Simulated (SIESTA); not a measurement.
Input and output of a self-consistent single point for a (001) slab of PbTe (cut from a parent of space group no. 225; 8 atoms in the cell) (SIESTA).

Method of the run: GGA PBE, numerical atomic orbitals DZP, PseudoDojo PBE standard norm-conserving potentials (rewritten from UPF to PSML) in SIESTA.

```
CELL_PARAMETERS angstrom
      4.55421     0.00000     0.00000
     -4.55421     4.55421     0.00000
      0.00000     0.00000    23.66092
ATOMIC_POSITIONS crystal
  Pb 0.00000 0.00000 0.43195
  Pb 0.00000 0.50000 0.29585
  Pb 0.00000 0.00000 0.70415
  Pb 0.00000 0.50000 0.56805
  Te 0.00000 0.50000 0.43195
  Te 0.00000 0.00000 0.29585
  Te 0.00000 0.50000 0.70415
  Te 0.00000 0.00000 0.56805
```

Reference input (self-consistent single point, DFT, GGA PBE, numerical atomic orbitals DZP, PseudoDojo PBE standard norm-conserving potentials (rewritten from UPF to PSML)): XC.functional = GGA; XC.authors = PBE; potentials = PseudoDojo PBE standard; PAO.BasisSize = DZP; PAO.EnergyShift = 0.01 Ry; MeshCutoff = 350 Ry; kgrid.MonkhorstPack = 4 4 1; OccupationFunction = FD; ElectronicTemperature = 0.05 eV; MaxSCFIterations = 150; SCF.Mixer.Method = Broyden; SCF.Mixer.Weight = 0.1. This run's input differs from it in these lines:

```diff
@@ -34,4 +34,4 @@
 %block kgrid.MonkhorstPack
-    4   0   0  0.0
-    0   4   0  0.0
+   14   0   0  0.0
+    0  14   0  0.0
     0   0   1  0.0
```

Output, abridged:

```
        iscf     Eharris(eV)        E_KS(eV)     FreeEng(eV)     dDmax    Ef(eV) dHmax(eV)
   scf:    1   -19017.937227   -19005.451788   -19005.451788  0.712030 -3.052909  4.664990
   scf:    2   -19006.314588   -19005.914712   -19005.914713  0.024343 -3.143814  3.369330
   scf:    3   -19006.743002   -19006.360024   -19006.360026  0.031002 -3.235208  2.260350
   scf:    4   -19006.810915   -19006.651424   -19006.651428  0.046808 -3.366240  0.940820
   scf:    5   -19006.683700   -19006.681772   -19006.681774  0.020690 -3.438578  0.422065
   [... 3 lines left out ...]
   scf:    9   -19006.692315   -19006.692217   -19006.692220  0.001102 -3.413064  0.007840
   scf:   10   -19006.692202   -19006.692212   -19006.692214  0.000159 -3.411968  0.013205
   scf:   11   -19006.692223   -19006.692221   -19006.692223  0.000205 -3.412673  0.001577
   scf:   12   -19006.692221   -19006.692221   -19006.692223  0.000033 -3.412358  0.000566
SCF Convergence by DM+H criterion
max |DM_out - DM_in|         :     0.0000325307
max |H_out - H_in|      (eV) :     0.0005657765
SCF cycle converged after 12 iterations

Using DM_out to compute the final energy and forces

siesta: E_KS(eV) =           -19006.6922

siesta: E_KS - E_eggbox =    -19006.6922

siesta: Atomic forces (eV/Ang):
     1   -0.000000    0.000000   -0.377509
     2    0.000000   -0.000000    0.246507
     3    0.000000    0.000000   -0.246507
     4   -0.000000   -0.000000    0.377509
     5   -0.000000   -0.000000   -0.321083
     6   -0.000000    0.000000   -0.091296
     7    0.000000    0.000000    0.091296
     8   -0.000000    0.000000    0.321083
   Tot   -0.000000    0.000000    0.000000
   Max    0.377509
   Res    0.161943    sqrt( Sum f_i^2 / 3N )
   Max    0.377509    constrained

   [... lines left out ...]
siesta: FreeEng =    -19006.692223
   [... lines left out ...]

siesta: Cell volume =        490.746186 Ang**3

siesta: Pressure (static):
siesta:                Solid            Molecule  Units
siesta:           0.00006237          0.00005682  Ry/Bohr**3
siesta:           0.00572634          0.00521678  eV/Ang**3
siesta:           9.17461512          8.35820478  kBar

siesta: Electric dipole (a.u.)  =    0.000000    0.000000    0.000000
siesta: Electric dipole (Debye) =    0.000000    0.000000    0.000000
```

The run converged in 12 iterations. Against the reference run the free energy goes down by 4.4 meV/atom, the largest force hardly changes (0.377 to 0.378 eV/Å) and the gap on the mesh goes from 1.246 to 1.157 eV.

The starting cell has typed, rounded lattice constants, without a prior relaxation at this level. The slab is cut from that crystal, and its faces are unrelaxed. Its lattice was rescaled by up to half a per cent. Spin-orbit coupling is off. Spin polarisation is off, though cut faces can carry moments; a gap of a slab can lie between surface states. Values carry the incompleteness of an atom-centred basis.

Cost on one core of a shared machine: roughly 90 s.
